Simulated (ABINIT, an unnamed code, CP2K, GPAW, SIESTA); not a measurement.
Code comparison for CsBr (Pm-3m, 2 atoms in the cell)

Band-structure calculation.

```yaml
crystal:
  lattice:
    - [4.29000, 0.00000, 0.00000]
    - [0.00000, 4.29000, 0.00000]
    - [0.00000, 0.00000, 4.29000]
  atoms:
    - { symbol: Cs, position: [0.00000, 0.00000, 0.00000] }
    - { symbol: Br, position: [0.50000, 0.50000, 0.50000] }
```

Shared settings, as the unnamed code writes them: kpoints.mp_grid.grid = 8 8 8; scf.occupations.method = fermi_dirac; scf.occupations.width = 0.01 eV. Potentials and cutoffs stand in the table.

```csv
code,model,gap along the path (eV),smallest direct gap (eV),cutoff
ABINIT,"PBE, PAW (JTH v2.0 PBE PAW)",4.50,4.51,21 Ha
unnamed code,"PBE, default PAW files",4.52,4.52,420 eV
SIESTA,"GGA PBE, numerical atomic orbitals DZP, PseudoDojo PBE standard norm-conserving potentials (rewritten from UPF to PSML)",4.23,4.23,grid 300 Ry
CP2K,"PBE, GPW, DZVP-MOLOPT-SR-GTH basis, GTH-PBE potentials (GTH_POTENTIALS)",4.58,4.58,grid 500 Ry
GPAW,"PBE, GPAW PAW datasets PBE (gpaw-data 1.0.1)",4.52,4.52,600 eV
```

The spread over the programs that give each value: gap along the path within 0.35 eV; smallest direct gap within 0.35 eV.

SIESTA and CP2K use small atom-centred bases, whose incompleteness enters pressures, forces and empty levels differently from a plane-wave cutoff.

In the gap along the path, SIESTA stands apart from the plane-wave programs.

The starting cell has typed, rounded lattice constants, without a prior relaxation at this level.

Left out of this page: Quantum ESPRESSO (not drawn, or without a comparable value).

Keys are those of the unnamed code.
